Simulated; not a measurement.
# How the smallest direct gap on the k points sampled of fluorite HfO₂ (high-temperature phase) moves with the method

No measured value is used here.

| level (code) | value (eV) | cell (Å³/atom) |
|---|---|---|
| PBE-D4 | 3.78 | 10.89 |
| r²SCAN+SOC | 4.31 | 10.78 |
| B3LYP (VWN-RPA form) | 5.69 | 11.04 |
| Hartree–Fock | 13.91 | 11.00 |

Computed values are for a static lattice. Levels without +SOC have no spin–orbit coupling; where heavier elements are present it shifts gaps, mostly down, and can invert bands.  PBE-D4, r²SCAN+SOC, B3LYP (VWN-RPA form), Hartree–Fock: symmetry holds this phase in the static calculation, where it need not be a minimum. Each level is taken at its own relaxed cell. Cutoffs and k meshes differ between the levels. The program's density-functional and Hartree–Fock values are scalar-relativistic unless marked +SOC, with PAW data made under PBE.

The program is a first-principles code.
